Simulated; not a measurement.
An input for NbN(111), Nb-ended-slab alone, frozen as in the stack:

Input:
```yaml
crystal:
  lattice:
    - [6.070172284, 0.0, 0.0]
    - [-3.035086142, 5.256923403, 0.0]
    - [0.0, 0.0, 34.167]
  atoms:
    - { symbol: Nb, position: [0.16436976, 0.328726363, 0.263620735] }
    - { symbol: Nb, position: [0.164356603, 0.83563024, 0.263620735] }
    - { symbol: Nb, position: [0.666666667, 0.333333333, 0.26272189] }
    - { symbol: Nb, position: [0.671273637, 0.835643397, 0.263620735] }
    - { symbol: N, position: [0.343033211, 0.171369413, 0.300086109] }
    - { symbol: N, position: [0.333333333, 0.666666667, 0.297255372] }
    - { symbol: N, position: [0.828630587, 0.171663799, 0.300086109] }
    - { symbol: N, position: [0.828336201, 0.656966789, 0.300086109] }
    - { symbol: Nb, position: [0.0, 0.0, 0.334803268] }
    - { symbol: Nb, position: [0.020566171, 0.51063348, 0.339644573] }
    - { symbol: Nb, position: [0.490067309, -0.020566171, 0.339644573] }
    - { symbol: Nb, position: [0.48936652, 0.509932691, 0.339644573] }
    - { symbol: N, position: [0.155134101, 0.310751731, 0.376920466] }
    - { symbol: N, position: [0.15561763, 0.844865899, 0.376920466] }
    - { symbol: N, position: [0.666666667, 0.333333333, 0.37253221] }
    - { symbol: N, position: [0.689248269, 0.84438237, 0.376920466] }
    - { symbol: Nb, position: [0.351143439, 0.175830368, 0.414771642] }
    - { symbol: Nb, position: [0.333333333, 0.666666667, 0.410329539] }
    - { symbol: Nb, position: [0.824169632, 0.175313072, 0.414771642] }
    - { symbol: Nb, position: [0.824686928, 0.648856561, 0.414771642] }
    - { symbol: N, position: [0.0, 0.0, 0.450958231] }
    - { symbol: N, position: [0.015992074, 0.508233495, 0.452936012] }
    - { symbol: N, position: [0.492241421, -0.015992074, 0.452936012] }
    - { symbol: N, position: [0.491766505, 0.507758579, 0.452936012] }
    - { symbol: Nb, position: [0.164213514, 0.326984534, 0.490452218] }
    - { symbol: Nb, position: [0.16277102, 0.835786486, 0.490452218] }
    - { symbol: Nb, position: [0.666666667, 0.333333333, 0.48677624] }
    - { symbol: Nb, position: [0.673015466, 0.83722898, 0.490452218] }
  symmetry: { detect: true }
basis:
  ecutwfc: 420
  ecutrho_ratio: 4
  xc_grid: 2
kpoints:
  mp_grid: { grid: [6, 6, 1] }
hamiltonian:
  xc: pbe
  dispersion: d3bj
  pseudopotentials: { kind: paw }
scf:
  n_extra_bands: 37
  occupations: { method: fermi_dirac, width: 0.05 }
output:
  forces: true
  eigenvalues: true
efield:
  axis: 3
  dipole_correction: true
```

All values below come from PBE+D3(BJ) (plane waves to 420 eV, PAW). Scalar-relativistic, without spin–orbit coupling; the runs are not spin-polarised. Its k-point mesh 6×6×1, Fermi–Dirac width 0.05 eV. A dipole correction is on.

**Question.** Write the closing report of this run, without the band table and long remarks, to eight decimals at most.

**Answer.** 
```
SCF converged after 9 iterations
Free energy (F): -77469.999389 eV
Harris-Foulkes:  -77469.999389 eV  (|F-HF|=1.82e-8)
Internal energy: -77469.827259 eV  (E = F + TS)
E sigma→0 (E₀):  -77469.913324 eV
Entropy (-TS):   -0.172130 eV (-6.148 meV/atom)
Fermi energy:    2.597918 eV
Dipole field:    D = 0.000451 V/Å  (p = 0.002720 e·Å, saw-weighted, corrected)
Work function:   Φ+ = 4.8600 eV   Φ− = 4.8755 eV
Levels:          The Fermi level and band energies are counted from a zero that moves with the ramp; work functions are not
--- Per-component energies (eV) ---
  E_band       = -5032.801578
  E_kinetic    = 7918.039858
  E_local      = -612363.455062  (includes V_loc(G=0)·N_el)
  E_nonlocal   = 2446.883246
  E_hartree    = 301623.012911
  E_xc         = -3541.099491
  E_vxc        = -4340.402022  (∫ρ·V_xc dr)
  E_paw        = -50695.353291  (= ΣΔE_a)
  E_vpaw       = -1939.895314  (= ΣTr[D̂ρ^β])
  E_aug_tail   = 0.001254  (compensation charges beyond the density's cutoff)
  E_efield     = 0.000001  (sawtooth field / dipole correction)
  E_vefield    = 0.001716  (∫n·V_field dr)
  E_ewald      = 277154.236120
  E_disp       = -12.092806  (pairwise vdW)
  E_smearing   = -0.172130  (= −TS)
  E_closure    = 0.000000  (closes the sum)
  Σ components = -77469.999389   (vs F -77469.999389, Δ=0.00e0)
--- Forces (eV/Å), atoms counted from 1 ---
  atom   1  Nb     0.00147727    -0.00260526    -0.07645386
  atom   2  Nb    -0.00299486     0.00002327    -0.07645386
  atom   3  Nb    0.00000000     0.00000000    -0.07865969
  atom   4  Nb     0.00151758     0.00258199    -0.07645386
  atom   5  N     -0.00417202     0.00070847    -0.01673538
  atom   6  N     0.00000000    0.00000000     0.09440604
  atom   7  N      0.00147246    -0.00396731    -0.01673538
  atom   8  N      0.00269956     0.00325884    -0.01673538
  atom   9  Nb     0.00000000     0.00000000     0.04555836
  atom  10  Nb    -0.10046459    -0.07125774     0.14144925
  atom  11  Nb    -0.01147871     0.12263376     0.14144925
  atom  12  Nb     0.11194331    -0.05137602     0.14144925
  atom  13  N      0.00328059    -0.05893534     0.04966173
  atom  14  N     -0.05267980     0.02662659     0.04966173
  atom  15  N     0.00000000    0.00000000    -0.05084192
  atom  16  N      0.04939920     0.03230875     0.04966173
  atom  17  Nb    -0.01867390    -0.03508076    -0.02015800
  atom  18  Nb    0.00000000    0.00000000    -0.39148478
  atom  19  Nb     0.03971777     0.00136831    -0.02015800
  atom  20  Nb    -0.02104388     0.03371245    -0.02015800
  atom  21  N      0.00000000    0.00000000     0.39164426
  atom  22  N      0.01390857    -0.03718637     0.35234467
  atom  23  N     -0.03915863     0.00654801     0.35234467
  atom  24  N      0.02525006     0.03063837     0.35234467
  atom  25  Nb    -0.04053852     0.21174084    -0.46659645
  atom  26  Nb     0.20364221    -0.07076303    -0.46659645
  atom  27  Nb     0.00000000    0.00000000     0.09871605
  atom  28  Nb    -0.16310368    -0.14097781    -0.46659645
  max |Σ_I F_I| component: 1.26e-4 eV/Å
```

Cost: roughly 2.5 core-minutes.
